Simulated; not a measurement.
**A computed series for Ti: response to strain**

Consider Ti in the hcp (Mg type) structure (space group P6_3/mmc, No. 194; a = 2.864 Å, c = 4.537 Å; relaxed with 0.1 eV smearing). Axes: x lies along a and z along c of the hexagonal cell.

Strains are applied to the cell and any free atomic positions relax; under biaxial strain the out-of-plane vector relaxes too.

All numbers come from LDA, PAW, 420 eV (no spin-orbit coupling).

Candidates:
(a) biaxial strain −3.00 %, plane normal [001], relaxed out of plane
(b) biaxial strain −2.00 %, plane normal [001], relaxed out of plane
(c) biaxial strain +0.50 %, plane normal [001], relaxed out of plane
(d) biaxial strain −0.50 %, plane normal [001], relaxed out of plane
(e) biaxial strain −1.00 %, plane normal [001], relaxed out of plane

### Question
Order them by out-of-plane strain, lowest first.

### Answer
(c) biaxial strain +0.50 %, plane normal [001], relaxed out of plane (-0.44 %), (d) biaxial strain −0.50 %, plane normal [001], relaxed out of plane (+0.46 %), (e) biaxial strain −1.00 %, plane normal [001], relaxed out of plane (+0.92 %), (b) biaxial strain −2.00 %, plane normal [001], relaxed out of plane (+1.91 %), (a) biaxial strain −3.00 %, plane normal [001], relaxed out of plane (+2.99 %)

Whether these cells are dynamically stable was not tested. The final runs are not spin-polarised.
